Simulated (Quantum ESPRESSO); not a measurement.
A working Quantum ESPRESSO input for YSiPd (C2/m, 6 atoms in the cell) (DFT, PBEsol, plane waves, GBRV 1.5 ultrasoft (PBESOL) pseudopotentials):

```fortran
&control
    calculation = 'scf',
    prefix = 'ysipd',
    outdir = './work',
    pseudo_dir = './',
    verbosity = 'high',
    tprnfor = .true.,
    tstress = .true.,
/
&system
    ibrav = 0,
    nat = 6,
    ntyp = 3,
    ecutwfc = 40,
    ecutrho = 320,
    occupations = 'smearing',
    smearing = 'mp',
    degauss = 0.0073499,
/
&electrons
    conv_thr = 1.0d-10,
    mixing_beta = 0.3,
/
ATOMIC_SPECIES
Y     88.9058  y_pbesol_v1.4.uspp.F.UPF
Si    28.0850  si_pbesol_v1.uspp.F.UPF
Pd   106.4200  pd_pbesol_v1.4.uspp.F.UPF
ATOMIC_POSITIONS crystal
Y     0.550670000    0.550670000    0.790490000
Y     0.449330000    0.449330000    0.209510000
Si    0.848780000    0.848780000    0.796410000
Si    0.151220000    0.151220000    0.203590000
Pd    0.183280000    0.183280000    0.619870000
Pd    0.816720000    0.816720000    0.380130000
K_POINTS automatic
5 5 4  0 0 0
CELL_PARAMETERS angstrom
   5.194880000    -2.122355000     0.000000000
   5.194880000     2.122355000     0.000000000
  -4.701874000     0.000000000     5.181209000
```

The run converged in 18 iterations: free energy E − TS -8192.6164 eV; Fermi level (on the code's own zero) 12.94 eV; pressure -4.22 GPa; largest force (vector length) 0.231 eV/Å. Each of these slips is then made, one at a time:

(1)
```diff
-    nat = 6,
+    nat = 7,
+Y     0.496400000    0.446013000    0.233529000
```

(2)
```diff
-    smearing = 'mp',
+    smearing = mp,
```

Q: Predict the outcome of each change.

A: 
(1) An extra Y atom almost on top of the second Y, though not at the same coordinates. The program stopped with an error at about iteration 1.
```
Error in routine cdiaghg (158):
S matrix not positive definite
```

(2) A string without quotes in a namelist. The program stopped before any SCF iteration.
```
Error in routine  read_namelists (1):
bad line in namelist &system: "    degauss = 0.0073499," (error could be in the previous line)
```

The starting cell comes from a database of computed structures (which also holds hypothetical and non-ambient phases and stackings), without a prior relaxation at this level. Spin polarisation is off. In the base run, with a pressure of about -4 GPa the cell is away from its equilibrium volume at this level.

Left out of this page: 4 runs of the series outside the window shown, repeating another row's setting, or not comparable.
